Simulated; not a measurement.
**Effect of biaxial strain −1.22 %, plane normal [001], relaxed out of plane on InP**

Start from InP in the zinc blende structure (space group F-43m, No. 216; a = 5.9598 Å). Axes: x, y, z lie along the cube axes.

It is then changed as follows: compressive biaxial strain of 1.22 % in the plane normal to [001], as in epitaxy on a mismatched substrate; the out-of-plane cell vector and the atoms relax.

All numbers come from PBE (PAW, no spin-orbit coupling), earlier PAW set. k-mesh 10×10×10 (Γ-centred); smearing 0.05 eV (Fermi–Dirac).

The volume per atom decreases by 0.31 Å³ (26.46 Å³ → 26.15 Å³) and the shortest interatomic distance decreases by 0.010 Å to 2.571 Å. The energy goes up by 2.1 meV/atom and the pressure (mean of the normal stresses, compression positive) goes from zero to 0.71 GPa. The band gap rises by 0.02 eV (0.44 eV → 0.46 eV) and the gap character stays direct at Γ. The electron mass changes from 0.037 mₑ (at Γ) to 0.046 mₑ out of plane, 0.039 mₑ in plane (at Γ) and the valence-band top at Γ (three highest levels, from the VBM) becomes 0.00, 0.00, -0.12 eV (base: 0.00, 0.00, 0.00 eV). The valley order (the lowest conduction-band minima on the path, energy above the VBM, named in the base's zone) changes from Γ 0.44 eV; L along ⟨111⟩ 1.38 eV; X along ⟨100⟩ 1.85 eV to Γ 0.46 eV; L along [111] 1.36 eV; X along [010] 1.75 eV; X along [001] 1.88 eV and the out-of-plane strain amounts to +1.27 %. The ratio −ε⊥/ε∥ comes out as 1.04.

Effective masses come from finite differences of ±0.01 Å⁻¹. Whether these cells are dynamically stable was not tested. k-point labels follow each cell's own Brillouin zone.
